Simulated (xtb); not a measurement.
xtb 6.7.1, GFN2-xTB: Y(NMe2)2(acac) (CC1=CC(C)=[O]->[Y]([O]1)([N](C)C)[N](C)C), 33 atoms. The geometry is a generated start, not checked to be a minimum at this level.

```json
{
 "method": "GFN2-xTB",
 "--acc": "1 (default)",
 "--etemp (K)": "300 (default)",
 "detailed input (--input)": "none: ANC optimiser, Lindh (1995) Hessian, microcycle=20, maxdispl=1.0, hlow=0.01 (default)",
 "basis_functions": "81",
 "valence_electrons": "80"
}
```

Charge 0 and multiplicity 1 are set for this test and not shown to be the ground state.

The structure is relaxed from this start with --opt LEVEL for the levels crude, sloppy, loose, lax, normal, tight, vtight, extreme, once each. Up to the end of the extreme run atoms move by at most 2.3 Å along an axis.

Which level is enough to come within 20 meV of the tightest end point?

tight: 100 cycles against 185, ending 6.2 meV above.

```json
[
 {"level": "crude", "cycles": "1", "energy above the extreme run (meV)": "48", "gradient norm (eV/Å)": "0.11"},
 {"level": "sloppy", "cycles": "1", "energy above the extreme run (meV)": "48", "gradient norm (eV/Å)": "0.11"},
 {"level": "loose", "cycles": "1", "energy above the extreme run (meV)": "48", "gradient norm (eV/Å)": "0.11"},
 {"level": "lax", "cycles": "1", "energy above the extreme run (meV)": "48", "gradient norm (eV/Å)": "0.11"},
 {"level": "normal", "cycles": "15", "energy above the extreme run (meV)": "44", "gradient norm (eV/Å)": "0.040"},
 {"level": "tight", "cycles": "100", "energy above the extreme run (meV)": "6.2", "gradient norm (eV/Å)": "0.036"},
 {"level": "vtight", "cycles": "174", "energy above the extreme run (meV)": "0.079", "gradient norm (eV/Å)": "0.0031"},
 {"level": "extreme", "cycles": "185", "energy above the extreme run (meV)": "—", "gradient norm (eV/Å)": "0.0013"}
]
```
